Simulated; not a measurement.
A free triangular strip chain of Ag atoms, off equilibrium:

```yaml
crystal:
  lattice:
    - [13.50000, 0.00000, 0.00000]
    - [0.00000, 11.00000, 0.00000]
    - [0.00000, 0.00000, 2.86200]
  atoms:
    - { symbol: Ag, position: [0.41167, 0.50000, 0.00000] }
    - { symbol: Ag, position: [0.58833, 0.50000, 0.50000] }
```

All values below come from PBE (plane waves to 420 eV, PAW). Mesh 1×1×106. No spin polarisation, so a magnetic state wasn't tested. Isolated but for its images some 11 Å away. A hypothetical model. Values not marked SOC lack spin–orbit coupling. Fermi–Dirac width 0.02 eV.

Task: What forces act on the atoms (eV/Å, in the order given)?

Result: 
```tsv
atom	Fx	Fy	Fz
Ag1	0.127	0.000	0.000
Ag2	-0.127	0.000	0.000
```
